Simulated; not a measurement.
## (BaTiO3)n/(PbTiO3)m (001) superlattices, cubic perovskite type

Atoms and period relaxed at a fixed in-plane lattice; gaps on the mesh and listed points. Materials are held in the type named, stable or not. Symmetry (P4/mmm) keeps the perovskite layers untilted and the superlattice non-polar, so the ferroelectric distortions of BaTiO3 and PbTiO3 are left out; the strained layers are tetragonal.

Computed with PBE (plane waves to 420 eV, PAW). No spin–orbit coupling; the runs are not spin-polarised; with elements this heavy it can move edges by tenths of an eV.

```json
[
 {"n/m": "(1) 4/4", "in-plane lattice": "BaTiO3", "period (Å)": "31.77", "PBE gap (eV)": "1.66"},
 {"n/m": "(2) 4/4", "in-plane lattice": "PbTiO3", "period (Å)": "32.11", "PBE gap (eV)": "1.67"},
 {"n/m": "(3) 1/1", "in-plane lattice": "SrTiO3", "period (Å)": "8.08", "PBE gap (eV)": "1.87"},
 {"n/m": "(4) 3/3", "in-plane lattice": "SrTiO3", "period (Å)": "24.23", "PBE gap (eV)": "1.67"},
 {"n/m": "(5) 4/4", "in-plane lattice": "SrTiO3", "period (Å)": "(withheld)", "PBE gap (eV)": "(withheld)"}
]
```

Complete the blanks.


- (5) 4/4, period (Å): 32.31
- (5) 4/4, PBE gap (eV): 1.63
